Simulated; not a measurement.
Cohesive energy of MgB4 (Pnma, No. 62) at several levels of theory

No measured value is used here.

| level (code) | value (eV/atom) | cell (Å³/atom) |
|---|---|---|
| LDA | 6.23 | 8.60 |
| PBE | 5.44 | 8.95 |
| PBEsol | 5.82 | 8.83 |
| r²SCAN | 5.47 | 8.88 |
| HSE06 | 5.43 | 8.83 |

Each level is taken at its own relaxed cell. Cutoffs and k meshes differ between the levels. The program's density-functional and Hartree–Fock values are scalar-relativistic unless marked +SOC, with PAW data made under PBE.

The program is a code for electronic structure.
